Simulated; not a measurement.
Consider a (0001) superlattice of 6 layers of MgTe and 6 of ZnTe (both in the wurtzite type), in-plane lattice that of MgTe; the cell holds Mg6Te12Zn6 (MgTe and ZnTe held in this type, which need not be the stable form). Offsets are the edge of ZnTe less that of MgTe.

All values below come from PBE (plane waves to 420 eV, PAW). Spin–orbit coupling is left out; with elements this heavy it can move edges by tenths of an eV. Its k-point mesh 6×6×1, Fermi–Dirac width 0.01 eV.

Question: Predict its period, gap and band alignment.

Answer: 
| Property | Result |
|---|---|
| period | 43.47 Å |
| in-plane lattice vector | 4.609 Å |
| strain of bulk ZnTe held on this lattice, in plane and along the normal | +5.72 %, then -2.57 % |
| PBE gap of the superlattice over the mesh and listed points off it | 0.93 eV |
| slope of the mean potential energy in MgTe | +1.7 MV/cm × e |
| slope of the mean potential energy in ZnTe | -2.0 MV/cm × e |
| valence offset, ZnTe less MgTe (PBE) | +0.55 eV |
